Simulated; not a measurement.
**Fe2B, pressure series**

Take Fe$_{2}$B (space group I4/mcm, No. 140; a = 4.983 Å, c = 4.156 Å; ferromagnetic) as the base.

Cell and atoms are relaxed at each pressure.

Level of theory: PBEsol, PAW, 420 eV (without spin-orbit coupling).

Notes on the quantities. enthalpy: H = E + PV relative to the base's energy.

```json
[
 {"change": "base", "enthalpy": "–", "density": "7.88 g/cm³"},
 {"change": "pressure −2 GPa", "enthalpy": "-0.11 eV/atom", "density": "…"},
 {"change": "pressure −1 GPa", "enthalpy": "-0.05 eV/atom", "density": "…"},
 {"change": "pressure 0.3 GPa", "enthalpy": "+0.02 eV/atom", "density": "7.89 g/cm³"},
 {"change": "pressure 0.7 GPa", "enthalpy": "+0.04 eV/atom", "density": "…"},
 {"change": "pressure 1.5 GPa", "enthalpy": "+0.08 eV/atom", "density": "7.93 g/cm³"},
 {"change": "pressure 3 GPa", "enthalpy": "+0.16 eV/atom", "density": "7.98 g/cm³"},
 {"change": "pressure 5 GPa", "enthalpy": "+0.27 eV/atom", "density": "8.04 g/cm³"},
 {"change": "pressure 7.5 GPa", "enthalpy": "+0.40 eV/atom", "density": "…"},
 {"change": "pressure 10 GPa", "enthalpy": "+0.53 eV/atom", "density": "8.19 g/cm³"}
]
```

Problem. What belongs in the blanks?

Solution. 
- pressure −2 GPa, density: 7.82 g/cm³
- pressure −1 GPa, density: 7.85 g/cm³
- pressure 0.7 GPa, density: 7.91 g/cm³
- pressure 7.5 GPa, density: 8.12 g/cm³

Other magnetic orders, which the real material may have, were not ruled out. Load acts through the strain it causes; cell and atoms are relaxed under it. Stability against distortions was not tested. No other phases were tried under pressure.
